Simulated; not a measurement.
Candidates (primitive cells; geometry: cell and atoms relaxed with PBEsol):
A. LiCl (Fm-3m), a = 3.581 Å, b = 3.581 Å, c = 3.581 Å, α = 60.00°, β = 60.00°, γ = 60.00°
B. Rb$_{2}$S (Fm-3m), a = 5.426 Å, b = 5.426 Å, c = 5.426 Å, α = 60.00°, β = 60.00°, γ = 60.00°
C. LiH (Fm-3m), a = 2.8142 Å, b = 2.8142 Å, c = 2.8142 Å, α = 60.00°, β = 60.00°, γ = 60.00°
D. BaS (Fm-3m), a = b = c = 4.4773 Å, α = β = γ = 60.00°
E. La2O3 (P-3m1), a = b = 3.9061 Å, c = 6.0402 Å, α = β = 90.00°, γ = 120.00°

Problem. Order them by hole conductivity mass (highest first) at the level r2SCAN, rigid bands run with an electronic-structure code.

Solution. B (4.3 mₑ), E (2.2 mₑ), A (1.74 mₑ), D (0.87 mₑ), C (0.49 mₑ)

Masses are for dilute carriers at 300 K, harmonic means over directions unless an axis is named. Spin-orbit coupling is left out.

Formula and space group known from diffraction (Crystallography Open Database), not checked to be the room-temperature form: BaS (Fm-3m), Rb2S (Fm-3m).
